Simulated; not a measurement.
Take FeS₂ (space group Pa-3, No. 205; non-magnetic) as the base.

```yaml
crystal:
  lattice:
    - [5.40399, 0.00000, 0.00000]
    - [0.00000, 5.40399, 0.00000]
    - [0.00000, 0.00000, 5.40399]
  atoms:
    - { symbol: Fe, position: [0.00000, 0.00000, 0.00000] }
    - { symbol: Fe, position: [0.50000, 0.50000, 0.00000] }
    - { symbol: Fe, position: [0.00000, 0.50000, 0.50000] }
    - { symbol: Fe, position: [0.50000, 0.00000, 0.50000] }
    - { symbol: S, position: [0.38502, 0.38502, 0.38502] }
    - { symbol: S, position: [0.88502, 0.11498, 0.61498] }
    - { symbol: S, position: [0.61498, 0.88502, 0.11498] }
    - { symbol: S, position: [0.11498, 0.61498, 0.88502] }
    - { symbol: S, position: [0.61498, 0.61498, 0.61498] }
    - { symbol: S, position: [0.11498, 0.88502, 0.38502] }
    - { symbol: S, position: [0.38502, 0.11498, 0.88502] }
    - { symbol: S, position: [0.88502, 0.38502, 0.11498] }
```

Computed with DFT with r2SCAN, PAW potentials and a 500 eV plane-wave cutoff, no spin-orbit coupling, earlier PAW set.

Before the change:

- Volume per atom: 13.15 Å³

Perturbation: a hydrostatic pressure of 0.3 GPa.

Problem. What does the calculation give for the volume per atom after the change?

Solution. The volume per atom falls by 0.025 Å³ (13.15 Å³ → 13.13 Å³).

Load acts through the strain it causes; cell and atoms are relaxed under it. Whether these cells are dynamically stable was not tested. Seeded moments were not kept for the base. The final runs are not spin-polarised.
